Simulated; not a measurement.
We consider Nb2O5 (C2/m, No. 12, 7 atoms in the cell; start mp-1595), described by r²SCAN+rVV10 (plane waves, PAW).

Run with plane-wave cutoff 560 eV, 10×10×8 k mesh (along the axes of the cell as run), Fermi–Dirac smearing 0.01 eV, no spin polarisation, scalar-relativistic PAW data made under PBE.

Cell (relaxed at this level):

```
CELL_PARAMETERS angstrom
      6.43674    -1.90825     0.00625
      6.43674     1.90825     0.00625
     -0.05438     0.00000     3.96906
ATOMIC_POSITIONS crystal
  Nb 0.85359 0.85359 0.93330
  Nb 0.14641 0.14641 0.06670
  O  0.85087 0.85087 0.48595
  O  0.14913 0.14913 0.51405
  O  0.00000 0.00000 0.00000
  O  0.68477 0.68477 0.00385
  O  0.31523 0.31523 0.99615
```

**Question.** Give the computed band gap, smallest direct gap on the k points sampled and Γ–Γ gap.

**Answer.** 
- band gap = 2.71 eV
- smallest direct gap on the k points sampled = 3.36 eV
- Γ–Γ gap = 3.70 eV

Spin–orbit coupling is not included.

A start named mp-… is a Materials Project structure, which need not be a measured phase.
